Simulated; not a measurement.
Start from AlPO4 (space group I-4, No. 82; a = 5.034 Å, c = 7.408 Å). Axes: x, y, z lie along a, b, c of the conventional cell.

The change: biaxial strain +4.61 %, plane normal [001], relaxed out of plane (Cartesian); in-plane vectors clamped, the third vector and the atoms free.

Levels (PAW): PBEsol (420 eV, without spin-orbit coupling); HSE06 (420 eV, scalar-relativistic without spin-orbit coupling).

The geometry is relaxed with PBEsol.

| Property | Value |
|---|---|
| PBEsol band gap | 5.58 eV |

Task: What does HSE06 give at this geometry for the band gap?

Result: The band gap rises by 1.72 eV, from 5.58 eV to 7.30 eV.

Single points use the geometry relaxed with PBEsol. Whether these cells are dynamically stable was not tested.
